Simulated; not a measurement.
## Habitual settings against a tight run: TaSi2 (P1, 9 atoms in the cell)

Self-consistent single point.

```yaml
crystal:
  lattice:
    - [4.78379, 0.00000, 0.00000]
    - [-2.39189, 4.14288, 0.00000]
    - [0.00000, 0.00000, 6.55281]
  atoms:
    - { symbol: Ta, position: [0.99660, 0.49605, 0.33780] }
    - { symbol: Ta, position: [0.50354, 0.00241, 0.99687] }
    - { symbol: Ta, position: [0.50376, 0.49808, 0.66860] }
    - { symbol: Si, position: [0.82349, 0.67493, 0.00216] }
    - { symbol: Si, position: [0.16640, 0.86645, 0.67683] }
    - { symbol: Si, position: [0.32828, 0.16578, 0.33029] }
    - { symbol: Si, position: [0.15367, 0.31509, 0.99613] }
    - { symbol: Si, position: [0.84035, 0.14661, 0.66340] }
    - { symbol: Si, position: [0.68392, 0.83460, 0.32793] }
```

Method of the run: LDA (PW92), PAW files made with PBE (plane waves).

Base settings: basis.ecutwfc = 420 eV; kpoints.mp_grid.grid = 6 6 4; hamiltonian.xc = lda; hamiltonian.pseudopotentials = {kind: paw} (the program's default PAW files); scf.occupations.method = methfessel_paxton; scf.occupations.width = 0.05 eV.

Tight run (finer mesh or higher cutoff; not a proven limit): basis.ecutwfc: 420 eV → 590 eV; kpoints.mp_grid.grid: 6 6 4 → 9 9 6; scf.convergence.dr2_threshold: default (1e-07 eV) → 1e-09 eV. It gave Fermi level (on the code's own zero) 14.88 eV; pressure -4.45 GPa; largest force (vector length) 1.487 eV/Å.

Quick runs, as changes from the base:
- A: the base itself
- B: kpoints.mp_grid.grid: 6 6 4 → 4 4 4; scf.occupations.method: methfessel_paxton → cold; scf.occupations.width: 0.05 eV → 0.136 eV
- C: basis.ecutwfc: 420 eV → 335 eV; kpoints.mp_grid.grid: 6 6 4 → 6 6 6; scf.occupations.method: methfessel_paxton → cold; scf.occupations.width: 0.05 eV → 0.5 eV
- D: basis.ecutwfc: 420 eV → 210 eV; kpoints.mp_grid.grid: 6 6 4 → 4 4 4; scf.occupations.width: 0.05 eV → 0.2 eV
- E: basis.ecutwfc: 420 eV → 210 eV; kpoints.mp_grid.grid: 6 6 4 → 2 2 2; hamiltonian.xc: lda → pbesol; scf.convergence.dr2_threshold: default (1e-07 eV) → 0.001 eV [PBEsol]

Energies are extrapolated to zero smearing width, which holds to low order in the width alone.

Dashes: energy of E, another energy zero.

† marks runs with another functional, U, potentials or spin treatment: their distance from the tight run is not a convergence error alone.

The count of work is k-points × plane waves × bands × iterations; it is no time. 

Pressures in the table are the program's without its Pulay estimate, at a fixed set of plane waves; the tight run's value above holds the estimate.

The starting cell comes from a database of computed structures (which also holds hypothetical and non-ambient phases and stackings), without a prior relaxation at this level. Its atoms were displaced at random from the sites of space group no. 181. Spin polarisation is off. In the base run, with a pressure of about -4 GPa the cell is away from its equilibrium volume at this level. In the base run, forces exceed 1 eV/Å.

```csv
run,energy less tight (meV/atom),pressure less tight (GPa),largest miss in a force vector (eV/Å),count of work / tight
A,-0.2,0.04,0.049,0.15
B,-7.6,-0.05,0.055,0.071
C,0.3,-0.24,0.065,0.16
D,554.9,-31.70,0.075,0.023
E†,–,-28.91,0.370,0.0036
```

Among the runs at the tight run's level, the energy misses run from 0.2 to 554.9 meV/atom.

Left out of this page: 1 run of the series outside the window shown, repeating another row's setting, or not comparable.

Keys are those of the program.
